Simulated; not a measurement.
An input (DFT with LDA, PAW potentials and a 420 eV plane-wave cutoff, without spin-orbit coupling):

Input:
```yaml
crystal:
  lattice:
    - [3.8395272446, 0, 0]
    - [0, 3.8395272446, 0]
    - [0, 0, 3.9163177895]
  atoms:
    - { symbol: Tl, position: [0, 0, 0] }
    - { symbol: Br, position: [0.5, 0.5, 0.5] }
basis: { ecutwfc: 420, ecutrho_ratio: 4, xc_grid: 2, fft_grid_basis: typed }
kpoints: { mp_grid: { grid: [9, 9, 9] } }
hamiltonian:
  xc: lda
  dispersion: none
  pseudopotentials: { kind: paw }
scf: { occupations: { method: fermi_dirac, width: 0.05 }, convergence: { dr2_threshold: 0.0000000002 } }
relax: { f_tol: 0.005, max_steps: 50 }
output: { forces: true, stress: true }
checkpoint: { write: state.ck, write_every: 1000 }
```

**Question.** Which symmetry and how many k-points will the program report, and about how many plane waves at Γ?

**Answer.** Space group P4/mmm (ITA 123) with 16 operations, k-points 75 of 729, and 1157 plane waves at Γ.

**Question.** And the final pressure?

**Answer.** -0.64 GPa (compression positive).

The cells carry an imposed strain or load. Stability against distortions was not tested. The cell was made from TlBr in the CsCl type structure (space group Pm-3m, No. 221) by this change: uniaxial strain ε_zz = +2.00 %.
